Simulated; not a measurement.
System: K vacancy in KF (Fm-3m) (charge state -1). Method: PBE, PAW (plane waves to 420 eV).

Cell of 64 host sites held at the relaxed PBE lattice; the Γ point alone; Fermi-Dirac width 0.01 eV, spin-restricted; finite-size errors left in. Energies are static. The charge state is imposed; whether it is stable for some Fermi level was not computed. Forms of the defect that were not tried may lie lower.

Barriers: single points on a 2×2×2 k-point mesh shifted by half a step at the bands' geometries.

The step: a nearby K atom hops onto the vacant site. Atoms about the jump, Cartesian Å from the middle of the jump, before and after:

| atom | x0 | y0 | z0 | x1 | y1 | z1 |
|---|---|---|---|---|---|---|
| K1 | 0.00 | 1.28 | 1.28 | 0.00 | -1.28 | -1.28 |
| F2 | 0.00 | -1.36 | 1.53 | 0.00 | -1.53 | 1.36 |
| F3 | 0.00 | 1.53 | -1.36 | 0.00 | 1.36 | -1.53 |

Task: Predict the transition state.

Result: 
| atom | x | y | z |
|---|---|---|---|
| K1 | -0.01 | 0.01 | 0.00 |
| F2 | -0.01 | -1.68 | 1.68 |
| F3 | 0.00 | 1.69 | -1.69 |
It lies 0.70 eV above the start and 0.70 eV above the end. The saddle point's order was not checked, and it lies on a symmetry element of the cell, where a band can be held.
